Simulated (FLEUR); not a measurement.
# Convergence study of the basis cutoff for BN (R3m, 2 atoms in the cell)

```
CELL_PARAMETERS angstrom
      0.00000     1.79846     1.79846
      1.79846     0.00000     1.79846
      1.79846     1.79846     0.00000
ATOMIC_POSITIONS crystal
  B  0.00803 0.00803 0.00803
  N  0.25000 0.25000 0.25000
```

Computed with FLEUR with PBE, all-electron FLAPW (FLEUR), scalar-relativistic valence.

Base settings: Kmax = 4.5 1/bohr; GmaxXC = 13.5 1/bohr; xcFunctional = pbe; jspins = 1; l_soc = F; mode = hist; fermiSmearingEnergy = 0.00073499 Htr; mesh (inpgen div1-3) = 4 4 4; inpgen gamma flag = true; Gmax = 13.5 1/bohr.

Moved along: Gmax, GmaxXC.

The mesh stays at the base's, so the ladder's end is converged at best in this setting alone.

Only quantities that move along the ladder and can be compared are tabulated.

The starting cell has typed, rounded lattice constants, without a prior relaxation at this level. Its lattice was rescaled by up to half a per cent. One atom was moved a little off its site on purpose. Values depend on the basis (sphere radii, cutoffs, local orbitals), which need not be converged. A gap is left out here, as mesh or smearing make it unsure.

Steps (Kmax): 2.66 1/bohr; 2.85 1/bohr; 3.02 1/bohr; 3.18 1/bohr; 3.34 1/bohr; 3.49 1/bohr; 3.76 1/bohr; 4.02 1/bohr; 4.27 1/bohr; 4.5 1/bohr; 4.72 1/bohr; 4.93 1/bohr; 5.23 1/bohr; 5.51 1/bohr; 5.95 1/bohr.

Task: What is the coarsest Kmax that holds the free energy within 5 meV/atom?

Result: Not settled: the last two steps still differ by 7.9 meV/atom, over half the tolerance, so the ladder does not show it.

```tsv
Kmax	free energy less the last step's (meV/atom)
2.66 1/bohr	6556.06
2.85 1/bohr	4837.59
3.02 1/bohr	3847.41
3.18 1/bohr	2720.44
3.34 1/bohr	2012.39
3.49 1/bohr	1386.75
3.76 1/bohr	789.04
4.02 1/bohr	424.19
4.27 1/bohr	225.13
4.5 1/bohr	118.85
4.72 1/bohr	71.96
4.93 1/bohr	42.59
5.23 1/bohr	19.87
5.51 1/bohr	7.91
5.95 1/bohr	0.00
```
